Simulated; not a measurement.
## NaI: response to strain

The parent structure is NaI in the rock salt structure (space group Fm-3m, No. 225; a = 6.402 Å). Axes: x, y, z lie along the cube axes.

Strains are applied to the cell and any free atomic positions relax; under biaxial strain the out-of-plane vector relaxes too.

Method: PBEsol/PAW, no spin-orbit coupling.

Notes on the quantities. in-plane stress: mean in-plane stress (compression positive).

```csv
change,in-plane stress,out-of-plane strain,band gap
base,–,–,3.60 eV
"biaxial strain −2.50 %, plane normal [111], relaxed out of plane",+0.7 GPa,+2.42 %,3.57 eV
"biaxial strain −2.08 %, plane normal [111], relaxed out of plane",+0.6 GPa,+2.02 %,3.58 eV
"biaxial strain −1.67 %, plane normal [111], relaxed out of plane",+0.5 GPa,+1.63 %,3.58 eV
"biaxial strain −1.25 %, plane normal [111], relaxed out of plane",+0.4 GPa,+1.23 %,3.59 eV
"biaxial strain −0.83 %, plane normal [111], relaxed out of plane",+0.2 GPa,+0.83 %,3.59 eV
"biaxial strain +0.42 %, plane normal [111], relaxed out of plane",-0.1 GPa,-0.37 %,3.56 eV
"biaxial strain +0.83 %, plane normal [111], relaxed out of plane",[?],-0.77 %,3.52 eV
"biaxial strain +1.67 %, plane normal [111], relaxed out of plane",-0.4 GPa,-1.58 %,3.45 eV
"biaxial strain +2.08 %, plane normal [111], relaxed out of plane",-0.5 GPa,-1.98 %,[?]
```

Some entries are withheld; estimate them.


- biaxial strain +0.83 %, plane normal [111], relaxed out of plane, in-plane stress: -0.2 GPa
- biaxial strain +2.08 %, plane normal [111], relaxed out of plane, band gap: 3.42 eV

With I present, leaving out spin-orbit coupling can change the band edges. Whether these cells are dynamically stable was not tested.
